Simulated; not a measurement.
## Unnamed-code run on YGa (Cmcm, 4 atoms in the cell): self-consistent single point

Level of theory: LDA (PW92), PAW files made with PBE (plane waves; the unnamed code).

Input:

Unnamed-code input:
```yaml
crystal:
  lattice:
    - [2.193026, -5.491616, 0.000000]
    - [2.193026, 5.491616, 0.000000]
    - [0.000000, 0.000000, 4.114524]
  atoms:
    - { symbol: Y, position: [0.860930, 0.139070, 0.750000] }
    - { symbol: Y, position: [0.139070, 0.860930, 0.250000] }
    - { symbol: Ga, position: [0.574240, 0.425760, 0.750000] }
    - { symbol: Ga, position: [0.425760, 0.574240, 0.250000] }
basis:
  ecutwfc: 420.0 eV
kpoints:
  mp_grid:
    grid: [6, 6, 6]
hamiltonian:
  xc: lda
  pseudopotentials:
    paw: { folder: ./paw }
    kind: paw
scf:
  occupations:
    method: fermi_dirac
    width: 0.1 eV
output:
  forces: true
  eigenvalues: true
  stress: true
```

The program printed (abridged):

```
Pseudopotentials: kind: paw
Pseudopotential: Y, paw, valence charge 11
Pseudopotential: Ga, paw, valence charge 13
Crystal: 4 atoms, lattice volume = 99.105 Å³
Basis set: ecut = 420 eV, 1913 PW (Γ)
Bands: 29, of which v1, the nominal top of the filled ones, is band 24 counted from 1 (23 counted from 0)
Symmetry: 8 space group operations
Space group: Cmcm (ITA 63), of the structure as read, at distance tolerance 4.6e-5 Å
k-points: 52 of 216
PAW frozen core: Y, regenerated for the run's functional, and the local potential with it
PAW frozen core: Ga, regenerated for the run's functional, and the local potential with it
Initial density: superposition of atomic densities (chi_scale 0.1, normalization cell, long waves kept (reshape's long-wave potential 0.00 eV rms))
Initial wavefunctions: pseudopotential atomic-orbital guess
Eigensolver: davidson
Functional: x = slater, c = lda
SCF iter   1: F=—  HF=-14908.245294 eV  |F-HF|=—  |Δ(HF+E_count)|=         —  Δρ=3.62e-2  dr2=1.33e0  ethr=3.10e-3  ⟨swp⟩=5.6  Hψ=5786  notcnv=0
all-band conjugate gradients solve this SCF's bands
preconditioner: auto → Kerker (q_TF=auto, 2.418 Å⁻¹)
SCF iter   2: F=—  HF=-14907.849075 eV  |F-HF|=—  |Δ(HF+E_count)|=   3.96e-1  Δρ=1.70e-2  dr2=2.25e-1  ethr=2.77e-3  ⟨swp⟩=2.0  Hψ=3017  notcnv=0
SCF iter   3: F=—  HF=-14907.811558 eV  |F-HF|=—  |Δ(HF+E_count)|=   3.75e-2  Δρ=1.07e-2  dr2=1.19e-1  ethr=4.69e-4  ⟨swp⟩=2.0  Hψ=2288  notcnv=0
SCF iter   4: F=—  HF=-14907.810055 eV  |F-HF|=—  |Δ(HF+E_count)|=   1.50e-3  Δρ=3.22e-3  dr2=9.18e-3  ethr=2.48e-4  ⟨swp⟩=2.0  Hψ=2595  notcnv=0
SCF iter   5: F=—  HF=-14907.808494 eV  |F-HF|=—  |Δ(HF+E_count)|=   1.56e-3  Δρ=4.15e-4  dr2=3.45e-4  ethr=1.91e-5  ⟨swp⟩=2.0  Hψ=1749  notcnv=0
SCF iter   6: F=—  HF=-14907.808488 eV  |F-HF|=—  |Δ(HF+E_count)|=   5.91e-6  Δρ=1.35e-4  dr2=2.49e-5  ethr=7.19e-7  ⟨swp⟩=2.0  Hψ=2356  notcnv=0
SCF iter   7: F=—  HF=-14907.808483 eV  |F-HF|=—  |Δ(HF+E_count)|=   5.04e-6  Δρ=2.43e-5  dr2=9.86e-7  ethr=5.18e-8  ⟨swp⟩=2.0  Hψ=1801  notcnv=0
SCF iter   8: F=-14907.808483 eV  HF=-14907.808483 eV  |F-HF|=4.67e-9  |Δ(HF+E_count)|=   7.73e-8  Δρ=3.88e-6  dr2=2.05e-8  ethr=2.08e-10  ⟨swp⟩=5.9  Hψ=6592  notcnv=0
SCF 1 converged in 8 iterations: F = -14907.808483 eV  dr2 = 2.05e-8
SCF converged after 8 iterations
Free energy (F): -14907.808483 eV
Harris-Foulkes:  -14907.808483 eV  (|F-HF|=4.67e-9)
Internal energy: -14907.688963 eV  (E = F + TS)
E sigma→0 (E₀):  -14907.748723 eV
Entropy (-TS):   -0.119520 eV (-29.880 meV/atom)
Fermi energy:    9.321193 eV
--- Per-component energies (eV) ---
  E_band       = -306.484797
  E_kinetic    = 855.347895
  E_local      = -4230.690317  (includes V_loc(G=0)·N_el)
  E_nonlocal   = -127.042752
  E_hartree    = 2305.834658
  E_xc         = -481.064614
  E_vxc        = -523.894846  (∫ρ·V_xc dr)
  E_paw        = -9253.976895  (= ΣΔE_a)
  E_vpaw       = -891.873487  (= ΣTr[D̂ρ^β])
  E_aug_tail   = -0.000377  (compensation charges beyond the density's cutoff)
  E_ewald      = -3980.212694
  E_core_change = 4.116133  (= ΣΔE_core)
  E_smearing   = -0.119520  (= −TS)
  E_closure    = -0.000000  (closes the sum)
  Σ components = -14907.808483   (vs F -14907.808483, Δ=0.00e0)
--- Forces (eV/Å), atoms counted from 1 ---
  atom   1  Y      0.00000000    -0.08859521     0.00000000
  atom   2  Y      0.00000000     0.08859521     0.00000000
  atom   3  Ga     0.00000000    -0.04003877     0.00000000
  atom   4  Ga     0.00000000     0.04003877     0.00000000
  max |Σ_I F_I| component: 6.94e-18 eV/Å
--- Stress (GPa, compression-positive) ---
       -6.593393       0.000000       0.000000
        0.000000      -6.193390       0.000000
        0.000000       0.000000      -6.679109
  P = ⅓ Tr σ = -6.4886 GPa (-64.886 kbar)
  The stress holds the Pulay correction. Without it, at fixed plane waves, as pw.x and ABINIT print it: P = -6.4977 GPa
--- Band table (eV; the first three rows and the last of 52) ---
  k-point 0: bands = ["-33.1638", "-33.1317", "-13.3197", "-13.1965", "-13.1746", "-13.1505", "-13.0659", "-13.0562", "-4.9659", "-4.8871", "-4.8358", "-4.8335", "-4.7654", "-4.6885", "-4.6821", "-4.6579", "-4.6515", "-4.5823", "1.0234", "5.0270", [...]
  k-point 1: bands = ["-33.1608", "-33.1330", "-13.3011", "-13.1919", "-13.1882", "-13.1520", "-13.0861", "-13.0811", "-4.9646", "-4.8570", "-4.8382", "-4.8282", "-4.7769", "-4.6813", "-4.6787", "-4.6701", "-4.6564", "-4.5869", "1.2905", "5.0874", [...]
  k-point 2: bands = ["-33.1531", "-33.1370", "-13.2518", "-13.2098", "-13.1803", "-13.1573", "-13.1505", "-13.1236", "-4.9429", "-4.8562", "-4.8172", "-4.7966", "-4.7946", "-4.7060", "-4.6768", "-4.6678", "-4.6505", "-4.6061", "2.0642", "4.5826", [...]
  k-point 51: bands = ["-33.1441", "-33.1441", "-13.3131", "-13.3131", "-13.1672", "-13.1672", "-13.0748", "-13.0748", "-4.8980", "-4.8980", "-4.8096", "-4.8096", "-4.7424", "-4.7424", "-4.6692", "-4.6692", "-4.6330", "-4.6330", "3.5878", "3.5878", [...]
```

The run converged in 8 iterations.

The starting cell comes from a database of computed structures (which also holds hypothetical and non-ambient phases and stackings), without a prior relaxation at this level. Its lattice was rescaled by a random factor within 2.5 % of one. With a pressure of about -6 GPa the cell is away from its equilibrium volume at this level. The unnamed code's pressure includes its estimate of the finite-basis (Pulay) stress.
